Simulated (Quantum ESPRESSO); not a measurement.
Several settings converged on YSi2Rh3 (P6mm, 6 atoms in the cell)

```
YSi2Rh3
1.0
    5.45552     0.00000     0.00000
   -2.72776     4.72462     0.00000
    0.00000     0.00000     3.59293
Y Si Rh
1 2 3
Direct
  0.00000   0.00000   0.01392
  0.66667   0.33333   0.00000
  0.33333   0.66667   0.00000
  0.00000   0.50000   0.50000
  0.50000   0.00000   0.50000
  0.50000   0.50000   0.50000
```

Base method: PBEsol, GBRV 1.5 ultrasoft (PBESOL) pseudopotentials (plane waves; Quantum ESPRESSO).

Base settings: ecutwfc = 40 Ry; ecutrho = 320 Ry; occupations = smearing; smearing = fd; degauss = 0.0073499 Ry; potentials = {Y: y_pbesol_v1.4.uspp.F.UPF, Si: si_pbesol_v1.uspp.F.UPF, Rh: rh_pbesol_v1.4.uspp.F.UPF}; K_POINTS = automatic 3 3 3 0 0 0; conv_thr = 1e-09 Ry.

The count of work is k-points × plane waves × bands × iterations; it is no time. Core times come from one kind of shared machine, to one figure; runs under 30 s give none.

**The cutoff for other potential files**

Level: DFT, PBEsol, plane waves, PseudoDojo standard norm-conserving (PBESOL) pseudopotentials.

In this ladder: ecutrho = default; pseudopotentials = {Y: Y.upf, Si: Si.upf, Rh: Rh.upf}.

The second cell is the first with its lattice scaled by 0.98.

The mesh stays at the base's, so the ladder's end is converged at best in this setting alone.

Only quantities that move along the ladder and can be compared are tabulated.

| ecutwfc | free energy less the last step's (meV/atom) | energy of the compressed cell less the first (meV/atom) | pressure (GPa) | largest difference of a force vector from the last step's (eV/Å) | count of work / last | core time / last (rough) |
|---|---|---|---|---|---|---|
| 40 Ry | 3261.39 | 52.87 | -103.08 | 0.019 | 0.096 | – |
| 50 Ry | 923.31 | 63.74 | -38.89 | 0.003 | 0.15 | – |
| 63 Ry | 128.74 | 63.50 | -5.21 | 0.001 | 0.21 | – |
| 76 Ry | 10.46 | 62.86 | 3.01 | 0.000 | 0.28 | 0.6 |
| 90 Ry | 0.65 | 62.88 | 4.19 | 0.000 | 0.35 | 0.4 |
| 135 Ry | 0.25 | 62.87 | 4.22 | 0.000 | 0.65 | 2 |
| 180 Ry | 0.00 | 62.86 | 4.21 | 0.000 | 1.0 | 1 |

The core times here are mostly noise of the shared machine (the 135 Ry run took longer than the 180 Ry one); the count of work is the guide to cost.

Coarsest ecutwfc that holds the forces within 0.01 eV/Å of the last step, with all finer ones: 50 Ry, at 0.15 of the last step's count of work; the step before is off by 0.019 eV/Å.

Coarsest ecutwfc that holds the free energy within 5 meV/atom of the last step, with all finer ones: 90 Ry, at 0.35 of the last step's count of work; the step before is off by 10 meV/atom.

Coarsest ecutwfc that holds the pressure within 1 GPa of the last step, with all finer ones: 90 Ry, at 0.35 of the last step's count of work; the step before is off by 1.2 GPa.

The energy difference between the two cells stays within 1 meV/atom of the last step's from 50 Ry on, the total only from 90 Ry on: much of the error is common to both cells and cancels.

At the lowest cutoff the pressure lies 107 GPa under the last step's, the usual sign of Pulay stress in an incomplete plane-wave basis.

**The relaxed cell against the cutoff**

On YSi₂Rh₃ (P6/mmm, 6 atoms in the cell): atoms on their sites.

In this ladder: calculation = vc-relax; tprnfor = default; tstress = default. Moved along: ecutrho.

The mesh stays at the base's, so the ladder's end is converged at best in this setting alone.

Only quantities that move along the ladder and can be compared are tabulated.

```csv
ecutwfc,relaxed volume (Å³/atom),relaxation steps,core time / last (rough)
20 Ry,10.709,6,0.2
24 Ry,12.260,5,0.3
28 Ry,13.605,3,0.2
34 Ry,15.040,4,0.4
40 Ry,15.604,4,0.6
60 Ry,15.696,4,0.8
80 Ry,15.698,4,1
```

Coarsest ecutwfc that holds the relaxed volume within 0.078 Å³/atom of the last step, with all finer ones: 60 Ry; the step before is off by 0.094 Å³/atom.

At the lowest cutoff the cell relaxes to a volume 32 % smaller than at the highest.

On the base run: the starting cell comes from a database of computed structures (which also holds hypothetical and non-ambient phases and stackings), without a prior relaxation at this level. Its lattice was rescaled by up to half a per cent. One atom was moved a little off its site on purpose. Spin polarisation is off. Without a gap this mesh is coarse (it stands for a supercell whose shortest vector is 11 Å).
